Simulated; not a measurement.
**TiN, response to strain**

Start from TiN in the rock salt structure (space group Fm-3m, No. 225; relaxed with 0.1 eV smearing).

```
CELL_PARAMETERS angstrom
      0.00000     2.12370     2.12370
      2.12370     0.00000     2.12370
      2.12370     2.12370     0.00000
ATOMIC_POSITIONS crystal
  N  0.00000 0.00000 0.00000
  Ti 0.50000 0.50000 0.50000
```

Cartesian axes are those of the cell as printed.

Strains are applied to the cell and any free atomic positions relax; under biaxial strain the out-of-plane vector relaxes too.

Level of theory: PBE/PAW, scalar-relativistic without spin-orbit coupling, earlier PAW set.

Candidates:
(a) biaxial strain +0.93 %, plane normal [110], relaxed out of plane
(b) tensor shear ε_xy = −1.83 %
(c) biaxial strain −2.49 %, plane normal [001], relaxed out of plane
(d) biaxial strain +2.30 %, plane normal [001], relaxed out of plane
(e) biaxial strain −4.88 %, plane normal [001], relaxed out of plane

Notes on the quantities. energy relative to the base: free energy F.

Question: Order them by energy relative to the base, lowest first.

Answer: (a) biaxial strain +0.93 %, plane normal [110], relaxed out of plane (+2.9 meV/atom), (b) tensor shear ε_xy = −1.83 % (+6.6 meV/atom), (d) biaxial strain +2.30 %, plane normal [001], relaxed out of plane (+19 meV/atom), (c) biaxial strain −2.49 %, plane normal [001], relaxed out of plane (+27 meV/atom), (e) biaxial strain −4.88 %, plane normal [001], relaxed out of plane (+112 meV/atom)

A biaxial case was relaxed in a doubled cell and then solved in the primitive one. Whether these cells are dynamically stable was not tested. All final runs are without spin polarisation. An odd electron count without spin: TiN.
